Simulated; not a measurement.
The parent structure is Be$_{2}$C (space group Fm-3m, No. 225; a = 4.3284 Å). Axes: x, y, z lie along the cube axes.

(Cell as relaxed with PBE.)

Levels (PAW): PBE (420 eV, no SOC); PBEsol (420 eV, no spin-orbit coupling).

Each level relaxes its own structure.

| base | PBE | PBEsol |
|---|---|---|
| volume per atom | 6.76 Å³ | 6.68 Å³ |
| lattice parameter a | 4.328 Å | 4.311 Å |
| band gap | 1.17 eV | 1.08 eV |

The change: uniaxial strain ε_yy = −2.43 %, all other strain components held at zero, atoms relaxed at fixed cell.

```csv
quantity,PBE,PBEsol
"stress (xx, yy, zz, yz, xz, xy; compression positive)","(0.56, 14.58, 0.56, 0.00, 0.00, 0.00) GPa",?
band gap,0.82 eV,?
electron mass,"0.66 mₑ along k, 0.23 mₑ across (at X)",?
```

Q: Predict the PBEsol column.

A: 
- stress (xx, yy, zz, yz, xz, xy; compression positive), PBEsol: (0.58, 14.79, 0.58, 0.00, 0.00, 0.00) GPa
- band gap, PBEsol: 0.72 eV
- electron mass, PBEsol: 0.67 mₑ along k, 0.23 mₑ across (at X)

PBE's band gap lies 0.10 eV above PBEsol's. Neither level is exact; PBEsol is the comparison here, not a measurement.

Effective masses come from finite differences of ±0.01 Å⁻¹. Along k means along the line from Γ to the band edge. Whether these cells are dynamically stable was not tested.
